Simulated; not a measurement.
H on the 1x1 (111) surface of fcc Pd, one in a 2x2 cell: adsorption energies (eV for each) against ½ H2(g) (plane waves, PAW). Structures relaxed with PBE; the other functionals are single points on them, with slab and gas at the same level. No dispersion, zero-point or thermal terms. Rows are starts at which the adsorbate stayed; left out, since it moved away, changed or didn't bind there, or the run didn't converge: bridge Pd-Pd (span 2.8 Å).

Set-up: 17 atoms, 6.8 Å thick at the start under the adsorbate (thin: gaps and levels are the slab's own); mesh 6x6x1; 0.1 eV smearing; dipole correction on; 8 atoms held, the rest relaxed; each run with such symmetry as its start has; no spin, no spin-orbit, no U, no dispersion correction.

| site | PBE | RPBE | r2SCAN |
|---|---|---|---|
| top Pd | -0.07 | 0.06 | -0.14 |
| hollow Pd-Pd-Pd over Pd at depth 2.3 Å | -0.57 | -0.40 | -0.64 |
| hollow Pd-Pd-Pd over Pd at depth 4.5 Å | -0.62 | -0.45 | -0.70 |

RPBE moves the energies by 0.16 eV on average against PBE and puts 'hollow Pd-Pd-Pd over Pd at depth 4.5 Å' lowest, as PBE does. r2SCAN moves the energies by -0.07 eV on average against PBE and puts 'hollow Pd-Pd-Pd over Pd at depth 4.5 Å' lowest, as PBE does.

The program is a first-principles code.
